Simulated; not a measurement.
**The (101) surface of orthorhombic SnSe in its 1x1 cell (cut with top plane Sn, bottom plane Sn), relaxed from an ideal cut (the real face may reconstruct), outermost plane spacing 0.50 Å in the ideal cut, with 2 Se a cell over the bulk's ratio, from a spin-polarised start (in the relaxation 10 Se–Sn bonds formed; 2 Se–Sn bonds broke)**

Calculation: PBE with D3(BJ) dispersion (plane waves to 420 eV, PAW).

Slab: 22 atoms, Se12Sn10, 10.5 Å thick at the start; k 6x2x1, smearing 0.025 eV, dipole-corrected; all atoms relaxed; start symmetry kept, larger cells not searched; spin-polarised from one start with parallel moments (other orders not tried), no spin-orbit, no U. The slab shows no gap over 0.04 eV on its mesh. The starting moment vanished.

```json
{
  "ionisation potential (bulk valence edge below the top vacuum level)": "5.03 eV",
  "energy_released_by_relaxation": "2.68 eV",
  "cost": "very roughly 80 core-minutes"
}
```
